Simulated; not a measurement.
Take Sn (space group I4_1/amd, No. 141; a = 5.8878 Å, c = 3.1845 Å) as the base.

All numbers come from DFT with r2SCAN, PAW potentials and a 500 eV plane-wave cutoff, no SOC, earlier PAW set.

Base values:

Volume per atom: 27.60 Å³
Band gap: zero

Now apply this change: C takes the place of Sn on all its sites; the structure is relaxed again and goes over to that of diamond (Fd-3m).

Tabulated Pauling electronegativity and covalent radius: Sn 1.96, 1.39 Å; C 2.55, 0.76 Å.

### Question
Estimate the effect on the gap character.

### Answer
The gap character is indirect, Γ → Γ–X (71 % along).

### Question
How does this affect the volume per atom?

### Answer
The volume per atom falls by 21.96 Å³ (27.60 Å³ → 5.64 Å³).

### Question
Predict the new band gap.

### Answer
The band gap becomes 4.36 eV (base: zero).

### Question
Estimate the effect on the hole mass.

### Answer
The hole mass (degenerate bands, along [100]) is 0.28, 0.28, 0.47 mₑ (at Γ).

Effective masses come from finite differences of ±0.01 Å⁻¹. No phonon test of stability was made. The values for C are those of diamond, not of carbon in the parent's β-Sn structure. Labels are those of the standard path for the cell's own space group.
